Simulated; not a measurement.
# A computed series for HgSe: response to strain

The reference is HgSe in the zinc blende structure (space group F-43m, No. 216).

```
HgSe
1.0
    0.00000     3.09174     3.09174
    3.09174     0.00000     3.09174
    3.09174     3.09174     0.00000
Se Hg
1 1
Direct
  0.25000   0.25000   0.25000
  0.00000   0.00000   0.00000
```

Cartesian axes are those of the cell as printed.

Strains are applied to the cell and any free atomic positions relax; under biaxial strain the out-of-plane vector relaxes too.

All numbers come from r2SCAN, no spin-orbit coupling.

Candidates:
(a) uniaxial strain ε_yy = −0.91 %
(b) biaxial strain −3.14 %, plane normal [001], relaxed out of plane
(c) biaxial strain −2.80 %, plane normal [001], relaxed out of plane

Notes on the quantities. energy relative to the base: free energy F.

Order them by energy relative to the base, highest first.

(b) biaxial strain −3.14 %, plane normal [001], relaxed out of plane (+6.9 meV/atom), (c) biaxial strain −2.80 %, plane normal [001], relaxed out of plane (+5.4 meV/atom), (a) uniaxial strain ε_yy = −0.91 % (+0.5 meV/atom)

A case with no gap was solved on a k-mesh chosen for an insulator, which is coarse for it. Stability against distortions was not tested. All final runs are without spin polarisation.
